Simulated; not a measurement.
A self-consistent single point of PNO (I2_12_12_1, 6 atoms in the cell) with the unnamed code.

Computed with LDA (PW92), PAW files made with PBE (plane waves; the unnamed code).

The change in words: lattice scaled by 0.98. Reference geometry:
```
PNO
1.0
   -2.22378     2.38856     3.50218
    2.22378    -2.38856     3.50218
    2.22378     2.38856    -3.50218
P N O
2 2 2
Direct
  0.61083   0.86083   0.75000
  0.88917   0.63917   0.25000
  0.75000   0.89204   0.14204
  0.25000   0.60796   0.35796
  0.87288   0.75000   0.62288
  0.62712   0.25000   0.87712
```

Reference input (self-consistent single point, DFT, LDA (PW92), plane waves, PAW files made with PBE): kpoints.mp_grid.grid = 5 5 5; hamiltonian.xc = lda; hamiltonian.pseudopotentials = {kind: paw} (the program's default PAW files); scf.occupations.method = fixed. This run's input differs from it in these lines:

Unnamed-code input:
```diff
@@ -2,12 +2,12 @@
   lattice:
-    - [-2.223785, 2.388565, 3.502185]
-    - [2.223785, -2.388565, 3.502185]
-    - [2.223785, 2.388565, -3.502185]
+    - [-2.179309, 2.340794, 3.432141]
+    - [2.179309, -2.340794, 3.432141]
+    - [2.179309, 2.340794, -3.432141]
   atoms:
-    - { symbol: P, position_ang: [2.223785, 1.194282, 2.527387] }
-    - { symbol: P, position_ang: [0.000000, 1.194282, 4.476983] }
-    - { symbol: N, position_ang: [0.631733, -0.000000, 5.253277] }
-    - { symbol: N, position_ang: [1.592052, 0.000000, 1.751092] }
-    - { symbol: O, position_ang: [1.111892, 1.781296, 3.502185] }
-    - { symbol: O, position_ang: [1.111892, 2.995834, -0.000000] }
+    - { symbol: P, position_ang: [2.179309, 1.170397, 2.476839] }
+    - { symbol: P, position_ang: [0.000000, 1.170397, 4.387443] }
+    - { symbol: N, position_ang: [0.619098, -0.000000, 5.148212] }
+    - { symbol: N, position_ang: [1.560211, 0.000000, 1.716071] }
+    - { symbol: O, position_ang: [1.089654, 1.745671, 3.432141] }
+    - { symbol: O, position_ang: [1.089654, 2.935917, -0.000000] }
 kpoints:
```

The program printed (abridged):

```
SCF iter   1: F=—  HF=-3318.388643 eV  |F-HF|=—  |Δ(HF+E_count)|=         —  Δρ=1.60e-1  dr2=1.78e1  ethr=3.10e-3  ⟨swp⟩=6.0  Hψ=3165  notcnv=0  defer=101
all-band conjugate gradients solve this SCF's bands
preconditioner: auto → none
SCF iter   2: F=—  HF=-3313.177440 eV  |F-HF|=—  |Δ(HF+E_count)|=    5.21e0  Δρ=7.86e-2  dr2=2.80e0  ethr=3.10e-3  ⟨swp⟩=5.3  Hψ=2014  notcnv=0  defer=102
SCF iter   3: F=—  HF=-3312.421140 eV  |F-HF|=—  |Δ(HF+E_count)|=   7.56e-1  Δρ=2.54e-2  dr2=2.09e-1  ethr=3.10e-3  ⟨swp⟩=3.0  Hψ=1336  notcnv=0  defer=103
   [... lines left out ...]
SCF iter   5: F=—  HF=-3312.365563 eV  |F-HF|=—  |Δ(HF+E_count)|=   1.39e-2  Δρ=1.21e-3  dr2=5.25e-4  ethr=1.83e-4  ⟨swp⟩=2.1  Hψ=959  notcnv=0  defer=108
SCF iter   6: F=—  HF=-3312.365550 eV  |F-HF|=—  |Δ(HF+E_count)|=   1.31e-5  Δρ=3.14e-4  dr2=2.10e-5  ethr=1.64e-6  ⟨swp⟩=3.0  Hψ=1174  notcnv=0  defer=107
SCF iter   7: F=—  HF=-3312.365557 eV  |F-HF|=—  |Δ(HF+E_count)|=   6.95e-6  Δρ=4.73e-5  dr2=5.61e-7  ethr=6.57e-8  ⟨swp⟩=2.8  Hψ=1062  notcnv=0  defer=103
SCF iter   8: F=-3312.365557 eV  HF=-3312.365557 eV  |F-HF|=3.11e-9  |Δ(HF+E_count)|=   6.18e-8  Δρ=7.30e-6  dr2=1.31e-8  ethr=3.13e-10  ⟨swp⟩=19.2  Hψ=4689  notcnv=0
SCF 1 converged in 8 iterations: F = -3312.365557 eV  dr2 = 1.31e-8
Free energy (F): -3312.365557 eV
Internal energy: -3312.365557 eV  (E = F + TS)
E sigma→0 (E₀):  -3312.365557 eV
Fermi energy:    4.797825 eV
--- Forces (eV/Å), atoms counted from 1 ---
  atom   1  P      0.00000000     0.00000000     0.26701332
  atom   2  P      0.00000000     0.00000000    -0.26701332
  atom   3  N      1.18054215     0.00000000     0.00000000
  atom   4  N     -1.18054215     0.00000000     0.00000000
  atom   5  O      0.00000000     0.90313697     0.00000000
  atom   6  O      0.00000000    -0.90313697     0.00000000
--- Stress (GPa, compression-positive) ---
       12.184491       0.000000       0.000000
        0.000000      17.148948       0.000000
        0.000000       0.000000      14.051774
  P = ⅓ Tr σ = 14.4617 GPa (144.617 kbar)
  The stress holds the Pulay correction. Without it, at fixed plane waves, as pw.x and ABINIT print it: P = 13.9754 GPa
```

The run converged in 8 iterations. Against the reference run the free energy rises by 31.0 meV/atom, the pressure goes from -0.05 to 14.46 GPa, the largest force goes from 0.076 to 1.181 eV/Å and the gap on the mesh goes from 5.142 to 5.318 eV.

The starting cell comes from a database of computed structures (which also holds hypothetical and non-ambient phases and stackings), without a prior relaxation at this level. For this run, on top of that: lattice scaled by 0.98. With a pressure of about 14 GPa the cell is away from its equilibrium volume at this level. Forces in this geometry exceed 1 eV/Å. The unnamed code's pressure includes its estimate of the finite-basis (Pulay) stress.
